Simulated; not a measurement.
**A computed series for VIr3: pressure series**

The reference is VIr$_{3}$ (space group P6_3/mmc, No. 194; a = 5.402 Å, c = 4.310 Å; a cell from a computed database, its experimental status unchecked).

Cell and atoms are relaxed at each pressure.

The values are results of PBEsol (PAW; 420 eV plane waves; without spin-orbit coupling), not measurements.

```tsv
pressure (GPa)	volume per atom (Å³/atom)
-2	13.691
0	13.613
0.3	13.602
0.7	?
1.5	13.556
3	13.501
5	13.428
7.5	13.341
10	13.257
```

**Question.** Fit the third-order Birch–Murnaghan form P(V) = (3B₀/2)[(V₀/V)^(7/3) − (V₀/V)^(5/3)]·[1 + (3/4)(B₀′ − 4)((V₀/V)^(2/3) − 1)] (squares taken in P) to the rows shown and predict the withheld row.

**Answer.** Least squares on the printed values gives V₀ = 13.613 Å³/atom, B₀ = 354 GPa, B₀′ = 4.7; this predicts 13.586 Å³/atom, and the run gives 13.586 Å³/atom, in agreement.

Load acts through the strain it causes; cell and atoms are relaxed under it. Whether these cells are dynamically stable was not tested. Competing high-pressure phases were not computed. Starting moments died away, wholly or in part, for the base; another magnetic solution may exist. The final runs are not spin-polarised.
